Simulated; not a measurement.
Input:

```yaml
crystal:
  lattice:
    - [3.35434, 0.00000, 0.00000]
    - [-1.67717, 2.90495, 0.00000]
    - [0.00000, 0.00000, 5.55371]
  atoms:
    - { symbol: B, position: [0.66667, 0.33333, 0.99967] }
    - { symbol: B, position: [0.33333, 0.66667, 0.49967] }
    - { symbol: As, position: [0.66667, 0.33333, 0.62553] }
    - { symbol: As, position: [0.33333, 0.66667, 0.12553] }
```

No spin polarisation.

All numbers come from PBEsol/PAW, spin-orbit coupling left out. Settings: 11×11×6 k-points, 0.05 eV Fermi–Dirac smearing.

Problem. What electron mass (principal values) does the calculation give?

Solution. 0.12, 1.2, 1.4 mₑ (at M).

Problem. What is the computed width of the top valence band?

Solution. 4.70 eV.

Problem. Estimate the gap character.

Solution. Indirect, Γ → M.

Problem. What smallest direct gap does the calculation give?

Solution. 2.16 eV.

Masses are band curvatures over ±0.01 Å⁻¹ around the edge. Whether these cells are dynamically stable was not tested. The cell was made from AlAs by this change: Al → B; the result is a model cell, its experimental status unchecked. This is not the structure that BAs has at room temperature and ambient pressure.
